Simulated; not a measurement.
Start of a relaxation of MoP (0 0 1) on wurtzite GaN (0 0 1) (film strained to the substrate, faces as cut), prepared with a machine-learned potential:

```yaml
crystal:
  lattice:
    - [3.21848, 0.00000, 0.01290]
    - [1.60924, 2.78728, 0.00495]
    - [1.05004, -0.71203, 26.60676]
  atoms:
    - { symbol: Ga, position: [0.74031, 0.65468, 0.03401] }
    - { symbol: Ga, position: [0.29066, 0.36722, 0.13691] }
    - { symbol: N, position: [0.63579, 0.69462, 0.11425] }
    - { symbol: N, position: [0.25050, 0.38628, 0.21071] }
    - { symbol: Ga, position: [0.57170, 0.72584, 0.23531] }
    - { symbol: Ga, position: [0.19445, 0.41678, 0.33351] }
    - { symbol: N, position: [0.53973, 0.74360, 0.30844] }
    - { symbol: N, position: [0.16449, 0.43447, 0.40642] }
    - { symbol: Ga, position: [0.48625, 0.77410, 0.43170] }
    - { symbol: Ga, position: [0.10985, 0.46638, 0.53026] }
    - { symbol: N, position: [0.45572, 0.79285, 0.50439] }
    - { symbol: N, position: [0.08260, 0.48358, 0.59993] }
    - { symbol: Mo, position: [0.69554, 0.18013, 0.72030] }
    - { symbol: P, position: [0.05989, 0.49770, 0.65783] }
    - { symbol: Mo, position: [0.62872, 0.21184, 0.84115] }
    - { symbol: P, position: [0.99639, 0.52875, 0.78086] }
    - { symbol: Mo, position: [0.54602, 0.25335, 0.96189] }
    - { symbol: P, position: [0.92232, 0.56528, 0.90189] }
```

The numbers are results of PBE (plane waves to 420 eV, PAW), not measurements. No spin–orbit coupling; the runs are not spin-polarised. Its k-point mesh 11×11×1, Fermi–Dirac width 0.05 eV.

Held fixed: cell quantities a, b, gamma; free forces relaxed under 0.04 eV/Å.

Question: What does it relax into, and how much energy is released?

Answer: The energy falls by 0.349 eV, and the end has space group Cm.

```yaml
crystal:
  lattice:
    - [3.21824, 0.00007, 0.04104]
    - [1.60921, 2.78729, 0.00782]
    - [1.28251, -0.81889, 26.62536]
  atoms:
    - { symbol: Ga, position: [0.76183, 0.63941, 0.03692] }
    - { symbol: Ga, position: [0.36422, 0.33766, 0.13531] }
    - { symbol: N, position: [0.71436, 0.66257, 0.11054] }
    - { symbol: N, position: [0.31380, 0.36301, 0.20895] }
    - { symbol: Ga, position: [0.63021, 0.70480, 0.23407] }
    - { symbol: Ga, position: [0.23063, 0.40469, 0.33276] }
    - { symbol: N, position: [0.58082, 0.72957, 0.30763] }
    - { symbol: N, position: [0.18168, 0.42921, 0.40629] }
    - { symbol: Ga, position: [0.49820, 0.77096, 0.43145] }
    - { symbol: Ga, position: [0.09910, 0.47048, 0.52980] }
    - { symbol: N, position: [0.44917, 0.79544, 0.50500] }
    - { symbol: N, position: [0.05661, 0.49225, 0.60030] }
    - { symbol: Mo, position: [0.64252, 0.19906, 0.72181] }
    - { symbol: P, position: [0.01939, 0.51075, 0.65756] }
    - { symbol: Mo, position: [0.56073, 0.24002, 0.84255] }
    - { symbol: P, position: [0.93549, 0.55258, 0.78158] }
    - { symbol: Mo, position: [0.48015, 0.28050, 0.96213] }
    - { symbol: P, position: [0.85201, 0.59449, 0.90511] }
```
